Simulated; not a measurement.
System: 1T (CdI2-type) PtTe2. Method: r²SCAN+SOC (PAW).

Excerpt of the program's output:

```
WARN the atoms were moved onto the symmetric positions of the space group found under crystal.symmetry.tolerance 1.0e-5 (fractional …
Crystal: 3 atoms, lattice volume = 73.283 Å³
Basis set: ecut = 560 eV, 2223 PW (Γ), exchange–correlation on 96×96×135 points (27 copies of the dense FFT grid, shifted against one another)
Bands: 60, of which v1, the nominal top of the filled ones, is band 50 counted from 1 (49 counted from 0)
Symmetry: 12 space group operations + 12 with time reversal
k-points: 394 of 3888
Initial density: superposition of atomic densities (chi_scale 0.1, normalization cell, long waves kept (reshape's long-wave potential 0.01 eV rms))
Functional: x = r2scan, c = r2scan; τ floored in thin density (d = 2e-4 eV/Å³)
spin=Noncollinear: Kerker preconditioning applied to the charge; magnetization (m_x, m_y, m_z) channels mix plain (no charge-response kernel on spin).
SCF 1 converged in 12 iterations: F = -26479.960588 eV  dr2 = 1.03e-10
SCF converged after 12 iterations
Free energy (F): -26479.960588 eV
Internal energy: -26479.950825 eV  (E = F + TS)
E sigma→0 (E₀):  -26479.955706 eV
Fermi energy:    13.857567 eV
--- Forces (eV/Å), atoms counted from 1 ---
  atom   1  Te     0.00000000     0.00000000     0.43935893
  atom   2  Te    -0.00000000    -0.00000000    -0.43935893
  atom   3  Pt     0.00000000    -0.00000000     0.00000000
--- Stress (GPa, compression-positive) ---
        4.312766      -0.000000      -0.000000
       -0.000000       4.312766       0.000000
       -0.000000       0.000000       4.639136
  P = ⅓ Tr σ = 4.4216 GPa (44.216 kbar)
```

Q: Write an input file that could have produced this run (the log leaves some choices open).

A: Several could match; the one computed here: 
Input:
```yaml
crystal:
  lattice:
    - [4.0259, 0.0, 0.0]
    - [-2.01295, 3.486532, 0.0]
    - [0.0, 0.0, 5.2209]
  atoms:
    - { symbol: Te, position: [0.333333, 0.666666, 0.254] }
    - { symbol: Te, position: [0.666667, 0.333334, 0.746] }
    - { symbol: Pt, position: [0.0, 0.0, 0.0] }
basis:
  ecutwfc: 560
  ecutrho_ratio: 4
  xc_grid: 3
kpoints:
  mp_grid: { grid: [18, 18, 12] }
hamiltonian:
  xc: r2scan
  dispersion: none
  pseudopotentials: { kind: paw }
scf:
  occupations: { method: fermi_dirac, width: 0.05 }
  convergence: { dr2_threshold: 0.0000000003 }
output:
  forces: true
  stress: true
  eigenvalues: true
magnetization:
  noncollinear: true
  spin_orbit: true
```

The PAW data were made under PBE.

Note: cell and atoms aren't relaxed at this level (largest force component 0.44 eV/Å, pressure 4.4 GPa).
